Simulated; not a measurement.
NiAs-type NiAs was calculated with rVV10 (plane waves, PAW).

Total energies, extrapolated to zero smearing (they compare only within this program, potentials and cutoff):

Magnetic elements are taken in their magnetic phases.

```json
[
 {"system": "NiAs-type NiAs, relaxed", "energy (eV/atom)": "-5375.2291"},
 {"system": "fcc Ni", "energy (eV/atom)": "-5864.5652"},
 {"system": "rhombohedral A7 As", "energy (eV/atom)": "-4885.4859"}
]
```

Work out the enthalpy of formation per atom.

ΔH_f ≈ ΔE = -5375.2291 − [1 × (-5864.5652) + 1 × (-4885.4859)]/2 = -0.204 eV/atom (0 K, no vibrations). The reference value is -0.373 eV/atom (measured, 298 K, copied from a table, unchecked, not corrected to a static lattice; as tabulated in Wang et al. (2021), doi:10.1038/s41598-021-94550-5), a difference of +0.169 eV/atom.

The PAW data were made under PBE.

Note: an element that serves as reference has a cell well above its measured volume.
